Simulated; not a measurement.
The parent structure is Mo in the bcc (W type) structure (space group Im-3m, No. 229; a = 3.161 Å; relaxed with 0.1 eV smearing). Axes: x, y, z lie along the cube axes.

Calculations: PBE/PAW, spin-orbit coupling left out, earlier PAW set.

Base values:

```
Property            Value
---------------  --------
Volume per atom  15.79 Å³
Pressure          0.0 GPa
```

Now apply this change: compressive biaxial strain of 3.71 % in the plane normal to [110], as in epitaxy on a mismatched substrate; the out-of-plane cell vector and the atoms relax.

Question: What does the calculation give for the volume per atom after the change?

Answer: The volume per atom drops by 0.64 Å³, from 15.79 Å³ to 15.15 Å³.

Question: How does this affect the pressure?

Answer: The pressure (mean of the normal stresses, compression positive) goes from zero to 12.7 GPa.

Stability against distortions was not tested. The final runs are not spin-polarised.
